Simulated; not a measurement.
## Point defect V_O+N_O+N_O in metastable polar orthorhombic ZrO2

All values below come from PBE, PAW (plane waves to 420 eV). A supercell of 96 sites (2×2×2 repeats of a cell of 12 atoms) was used; the energies come from a 2×2×2 shifted sampling of its zone. Sites at the start: the O(1) site; O(2) 2.56 Å away; O(1) 2.74 Å away. Finite-size correction: monopole term and site-potential alignment. Dielectric constants: PBE linear response of the host. Finite-size and sampling errors can reach tenths of an eV here.  Spin–orbit coupling is left out. Each state is the lowest found from its start.

Formation energies E_f are given with the Fermi level at the valence-band maximum. Chemical conditions: Zr-rich (Δμ(O) = -5.09 eV, Δμ(N) = -3.46 eV, bounded by rock-salt ZrN; only phases computed here count, gases as isolated molecules at 0 K). Reference phases: N: N2 molecule in a box, O: O2 molecule in a box.

The name describes the start; the neighbours show where the atoms ended.

Charges with a result: +1, 0, −1. Others weren't obtained, and one of them could lie lower, also by skipping a charge.

```json
[
 {"charge": "+1", "moment (μB)": "1.0", "point group": "C1", "largest move off a lattice site (Å)": "0.28", "neighbours of the last N atom of the defect at the end (Å)": "Zr 2.12, Zr 2.17, Zr 2.28", "image correction with alignment (eV)": "-0.01", "E_f, Zr-rich (eV)": "2.65"},
 {"charge": "0", "moment (μB)": "not spin-polarised", "point group": "C1", "largest move off a lattice site (Å)": "0.32", "neighbours of the last N atom of the defect at the end (Å)": "Zr 2.03, Zr 2.06, Zr 2.15, O 2.64", "image correction with alignment (eV)": "0.00", "E_f, Zr-rich (eV)": "3.53"},
 {"charge": "−1†", "moment (μB)": "1.0", "point group": "–", "largest move off a lattice site (Å)": "0.19", "neighbours of the last N atom of the defect at the end (Å)": "Zr 2.04, Zr 2.06, Zr 2.13, O 2.63", "image correction with alignment (eV)": "0.11", "E_f, Zr-rich (eV)": "–"}
]
```

† Not settled in this cell, so no level is given: charge −1: carriers not clearly localised.

Point groups are those of the whole cell at tolerances of 0.03 and 0.1 Å ("near" where only the looser one holds); none is given for unsettled states.

Transition levels above the valence-band maximum: ε(+1/0) = 0.88 eV. With a charge missing or unsettled, these needn't be thermodynamic levels.

Flagged in the runs: a host whose relaxation on this sampling wasn't shown to rest, a strain field that reaches the edge of the cell.

All states together cost about 7 core-hours (a rough figure).
